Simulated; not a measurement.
The reference is C in the diamond structure (space group Fd-3m, No. 227).

```yaml
crystal:
  lattice:
    - [0.00000, 1.78581, 1.78581]
    - [1.78581, 0.00000, 1.78581]
    - [1.78581, 1.78581, 0.00000]
  atoms:
    - { symbol: C, position: [0.50000, 0.50000, 0.50000] }
    - { symbol: C, position: [0.75000, 0.75000, 0.75000] }
```

Cartesian axes are those of the cell as printed.

Method: PBE/PAW, without spin-orbit coupling, earlier PAW set.

Before the change:

- Band gap: 4.13 eV

Modification: uniaxial stress, 5 GPa compression along x, with the cell and atoms free to relax against it.

Problem. Predict the new energy relative to the base and band gap.

Solution. The energy rises by 0.4 meV/atom; the band gap decreases by 0.13 eV, from 4.13 eV to 4.00 eV.

Load acts through the strain it causes; cell and atoms are relaxed under it. Beyond what the load breaks, stability against distortions was not tested.
